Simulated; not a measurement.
System: PbI₂ (R-3m, No. 166). Method: PBEsol (PAW).

Settings: plane-wave cutoff 500 eV, 10×10×10 k mesh, gaussian smearing 0.02 eV, scalar-relativistic PAW data made under PBE.

Computed at the level's own relaxed cell.

Task: Predict the volume per atom, lattice parameter a, lattice parameter c and band gap.

Result: 
- volume per atom = 42.51 Å³/atom
- lattice parameter a = 4.539 Å
- lattice parameter c = 21.447 Å
- band gap = 2.19 eV (on the SCF k mesh)

Note: the cell comes from a level without a dispersion term, which matters for the spacing of layers, chains or molecules.

Spin–orbit coupling is not included; with these elements it can move the gap by several tenths of an eV or more.

It cost about 6 core-minutes (a rough figure) of CPU time.
